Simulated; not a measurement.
Start of a relaxation of CdI2 on CdI2 on CdI2 (CdI2 octahedral (1T); facing atoms over hollows or bridges):

```
CELL_PARAMETERS angstrom
      4.24647     0.00000     0.00000
     -2.12323     3.67755     0.00000
      0.00000     0.00000    34.52000
ATOMIC_POSITIONS crystal
  I  0.66667 0.33333 0.26072
  Cd 0.00000 0.00000 0.31054
  I  0.33333 0.66667 0.36037
  I  0.66667 0.33333 0.45017
  Cd 0.33333 0.66667 0.50000
  I  0.00000 0.00000 0.54983
  I  0.66667 0.33333 0.63963
  Cd 0.00000 0.00000 0.68946
  I  0.33333 0.66667 0.73928
```

These are PBE+D3(BJ) (plane waves to 420 eV, PAW) values and carry that method's errors. No spin–orbit coupling. Its k-point mesh 9×9×1, Fermi–Dirac width 0.01 eV. A dipole correction is on.

Held fixed: the whole cell; free forces relaxed under 0.012 eV/Å.

Problem. What does it relax into, and how much energy is released?

Solution. The energy falls by 0.035 eV, and the end has space group P3m1, which the start had and the run cannot lower; the largest move of an atom within the cell is 0.303 Å (I9).

```
CELL_PARAMETERS angstrom
      4.24647     0.00000     0.00000
     -2.12323     3.67755     0.00000
      0.00000     0.00000    34.52000
ATOMIC_POSITIONS crystal
  I  0.66667 0.33333 0.25198
  Cd 0.00000 0.00000 0.30225
  I  0.33333 0.66667 0.35236
  I  0.66667 0.33333 0.44987
  Cd 0.33333 0.66667 0.49997
  I  0.00000 0.00000 0.55005
  I  0.66667 0.33333 0.64768
  Cd 0.00000 0.00000 0.69779
  I  0.33333 0.66667 0.74805
```
